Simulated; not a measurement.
Starting geometry of a relaxation of a model of amorphous Hf$_{18}$O$_{39}$Al$_{2}$, as a machine-learned potential (CHGNet) left it. It is a model cell: composition and starting density were chosen by hand, and all elements were melted together.

```
CELL_PARAMETERS angstrom
      9.10442     0.00000     0.00000
      0.00000     9.10442     0.00000
      0.00000     0.00000     9.10442
ATOMIC_POSITIONS crystal
  Hf 0.71673 0.65258 0.91449
  Hf 0.00679 0.32145 0.42842
  Hf 0.00809 0.91492 0.42581
  Hf 0.00741 0.03231 0.08389
  Hf 0.57477 0.98919 0.87432
  Hf 0.86486 0.32231 0.81489
  Hf 0.06263 0.60114 0.67978
  Hf 0.68480 0.49621 0.51172
  Hf 0.16258 0.36568 0.03290
  Hf 0.50894 0.35208 0.94336
  Hf 0.32642 0.28097 0.63371
  Hf 0.32863 0.02446 0.28214
  Hf 0.34640 0.72144 0.00131
  Hf 0.00755 0.63058 0.23676
  Hf 0.66989 0.84888 0.24820
  Hf 0.24305 0.91281 0.70788
  Hf 0.36464 0.70127 0.43447
  Hf 0.65497 0.14148 0.54571
  O  0.18399 0.59705 0.08480
  O  0.85968 0.77759 0.34769
  O  0.13218 0.65762 0.43891
  O  0.21975 0.13382 0.12351
  O  0.55999 0.34801 0.68011
  O  0.82519 0.99933 0.54584
  O  0.73259 0.83607 0.79204
  O  0.82211 0.56346 0.69855
  O  0.59115 0.81414 0.03401
  O  0.59804 0.66841 0.39800
  O  0.83611 0.29539 0.58270
  O  0.02415 0.83179 0.64015
  O  0.40265 0.39017 0.13931
  O  0.56026 0.00939 0.36172
  O  0.49652 0.58504 0.91811
  O  0.35739 0.92277 0.90196
  O  0.80566 0.98826 0.14974
  O  0.09480 0.86280 0.21020
  O  0.84919 0.65871 0.08163
  O  0.01275 0.12153 0.34411
  O  0.07900 0.40575 0.23821
  O  0.20745 0.69900 0.80936
  O  0.39069 0.80418 0.22538
  O  0.39735 0.48196 0.46700
  O  0.03844 0.45976 0.85400
  O  0.62250 0.31285 0.38769
  O  0.72270 0.41977 0.94205
  O  0.97884 0.23808 0.99305
  O  0.01893 0.95446 0.88272
  O  0.76292 0.11550 0.79066
  O  0.55417 0.15175 0.01028
  O  0.33564 0.21164 0.40742
  O  0.40754 0.78184 0.62423
  O  0.86771 0.49446 0.38516
  O  0.30780 0.33072 0.85543
  O  0.18147 0.12182 0.66629
  O  0.24059 0.92438 0.45657
  O  0.48252 0.07612 0.67797
  O  0.13833 0.40460 0.58605
  Al 0.88306 0.95083 0.73765
  Al 0.43968 0.35479 0.32487
```

The numbers are results of PBE, scalar-relativistic without spin-orbit coupling (plane waves to 420 eV, PAW), not measurements. Sampling: the zone centre alone; Fermi-Dirac width 0.02 eV; no spin polarisation. The cell may change its shape at fixed volume.

Bonds are counted up to Hf-Hf 3.34 Å, Hf-O 2.64 Å, Hf-Al 3.00 Å, O-O 1.58 Å, O-Al 2.24 Å, Al-Al 2.66 Å. Two cations that share two anions don't count as bonded, nor two that share one unless they lie closer than Hf-Hf 3.25 Å, Hf-Al 2.92 Å, Al-Al 2.59 Å.

### Question
What does the relaxation do?

### Answer
The energy falls by 23 meV/atom in 33 steps, and the largest force component goes from 0.43 to 0.014 eV/Å. The calculation finished and met its thresholds. Stress components of up to 0.4 GPa stay. Mean coordination at one set of cut-offs (metal atoms count anions alone where O, N, F or Cl are present): Hf 6.22 to 6.22, O 3.10 to 3.10, Al 4.50 to 4.50.

### Question
How do the atoms move (Å, apart from the cell's own change and a common shift)?

### Answer

| atom | dx | dy | dz |
|---|---|---|---|
| O19 | 0.43 | 0.42 | 0.76 |
| Hf11 | -0.32 | -0.50 | 0.06 |
| O37 | 0.46 | 0.05 | -0.33 |
| O35 | -0.31 | -0.03 | -0.40 |
| O54 | -0.36 | -0.30 | -0.04 |
| O23 | 0.38 | 0.05 | 0.18 |
| O36 | 0.15 | 0.38 | 0.07 |
| Hf5 | 0.24 | 0.05 | 0.33 |
| O41 | 0.19 | 0.32 | 0.10 |
| O27 | 0.09 | -0.31 | 0.20 |
| O42 | 0.28 | 0.13 | -0.16 |
| Hf9 | 0.01 | -0.31 | -0.06 |
| O38 | -0.23 | 0.07 | -0.15 |
| O20 | 0.15 | 0.12 | -0.18 |
| Hf15 | -0.10 | 0.11 | 0.22 |
| O28 | 0.10 | 0.20 | 0.12 |
| O39 | -0.05 | 0.10 | -0.22 |
| Hf16 | -0.02 | -0.22 | 0.09 |
| O45 | 0.10 | 0.11 | 0.19 |
| O40 | -0.07 | -0.06 | 0.22 |
| Hf2 | -0.12 | 0.02 | -0.20 |
| O51 | -0.10 | -0.19 | 0.07 |
| O21 | 0.05 | -0.08 | 0.19 |
| Hf13 | 0.16 | 0.00 | 0.14 |
| O32 | -0.05 | 0.20 | 0.02 |
| O34 | 0.18 | -0.07 | 0.07 |
| O43 | 0.03 | -0.18 | -0.07 |
| Hf4 | -0.16 | 0.00 | -0.10 |
| Hf6 | -0.18 | 0.04 | -0.04 |
| O57 | -0.03 | -0.13 | -0.14 |
| Hf3 | 0.00 | 0.19 | 0.01 |
| O31 | -0.14 | -0.06 | -0.09 |
| O50 | -0.15 | 0.07 | -0.04 |
| O46 | -0.13 | -0.09 | -0.06 |
| O22 | -0.04 | 0.01 | -0.16 |
| O49 | -0.01 | 0.15 | -0.04 |
| O53 | 0.00 | -0.10 | -0.12 |
| O56 | -0.08 | 0.13 | 0.01 |
| O30 | -0.08 | -0.12 | -0.02 |
| O55 | 0.02 | 0.07 | 0.13 |
| O24 | -0.09 | -0.04 | -0.10 |
| Hf10 | 0.07 | 0.10 | -0.05 |
| Al58 | -0.03 | -0.11 | -0.05 |
| Al59 | -0.12 | 0.01 | 0.00 |
| O48 | 0.04 | -0.10 | -0.06 |
| O52 | -0.04 | 0.08 | -0.08 |
| O47 | 0.08 | -0.08 | -0.01 |
| O29 | 0.06 | -0.03 | -0.09 |
| Hf14 | 0.09 | 0.01 | 0.03 |
| Hf12 | -0.09 | 0.02 | 0.02 |
| Hf8 | -0.07 | -0.03 | -0.05 |
| Hf17 | -0.01 | -0.02 | -0.08 |
| Hf18 | -0.03 | 0.06 | 0.03 |
| Hf7 | -0.02 | -0.07 | -0.02 |
| O25 | -0.05 | 0.02 | 0.04 |
| O44 | -0.06 | -0.01 | -0.02 |
| O33 | -0.03 | -0.04 | 0.02 |
| Hf1 | 0.03 | -0.02 | -0.03 |
| O26 | -0.02 | 0.03 | -0.03 |
